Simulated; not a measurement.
We consider SnSe (Cmcm, No. 63, 4 atoms in the cell; start mp-2168; a measured phase of this formula has another space group), described by r²SCAN-D4 (PAW).

Numerical settings: plane-wave cutoff 500 eV, 10×10×10 k mesh, Fermi–Dirac smearing 0.05 eV, scalar-relativistic PAW data made under PBE.

Cell (relaxed at this level):

```cif
data_Se2Sn2
_chemical_formula_sum 'Sn2 Se2'
_space_group_name_H-M_alt 'P 1'
_space_group_IT_number 1
_cell_length_a 6.30292
_cell_length_b 6.30292
_cell_length_c 4.23829
_cell_angle_alpha 90.000
_cell_angle_beta 90.000
_cell_angle_gamma 140.563
loop_
_space_group_symop_operation_xyz
  'x, y, z'
loop_
_atom_site_label
_atom_site_type_symbol
_atom_site_fract_x
_atom_site_fract_y
_atom_site_fract_z
_atom_site_occupancy
Sn1 Sn 0.12672 0.87328 0.25000 1
Sn2 Sn 0.87328 0.12672 0.75000 1
Se1 Se 0.35428 0.64572 0.25000 1
Se2 Se 0.64572 0.35428 0.75000 1
```

Task: What does this level give for the band gap?

Result: 
- band gap = 0.45 eV (on the SCF k mesh)

Note: the relaxation could not lower the start's symmetry, so the cell can be a saddle point above a distorted one.

Spin–orbit coupling is not included.

Static lattice: no zero-point or thermal effects.

A start named mp-… is a Materials Project structure, which need not be a measured phase.

The program is an electronic-structure code.
